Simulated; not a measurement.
## A computed series for Mo2N: pressure series

Start from Mo2N in the anti-anatase structure (space group I4_1/amd, No. 141; a = 4.254 Å, c = 8.028 Å).

Cell and atoms are relaxed at each pressure.

Levels (PAW, earlier PAW set): PBE (420 eV, no spin-orbit coupling); r2SCAN (500 eV, scalar-relativistic without spin-orbit coupling).

The base cell above is that of PBE; each level relaxes its own structures.

| case | shortest interatomic distance, PBE | shortest interatomic distance, r2SCAN |
|---|---|---|
| pressure −2 GPa | 2.097 Å | … |
| pressure −1 GPa | 2.095 Å | … |
| pressure 3 GPa | 2.088 Å | 2.084 Å |
| pressure 7 GPa | 2.081 Å | … |
| pressure 15 GPa | 2.068 Å | 2.065 Å |
| pressure 30 GPa | 2.046 Å | 2.044 Å |
| pressure 50 GPa | 2.021 Å | … |
| pressure 75 GPa | 1.995 Å | 1.995 Å |
| pressure 100 GPa | 1.973 Å | 1.973 Å |

Task: What belongs in the blanks?

Result: 
- pressure −2 GPa, shortest interatomic distance, r2SCAN: 2.093 Å
- pressure −1 GPa, shortest interatomic distance, r2SCAN: 2.091 Å
- pressure 7 GPa, shortest interatomic distance, r2SCAN: 2.077 Å
- pressure 50 GPa, shortest interatomic distance, r2SCAN: 2.020 Å

The two levels differ by at most about 0.005 Å. They put the cases in the same order.

Load acts through the strain it causes; cell and atoms are relaxed under it. Whether these cells are dynamically stable was not tested. No other phases were tried under pressure. All final runs are without spin polarisation.
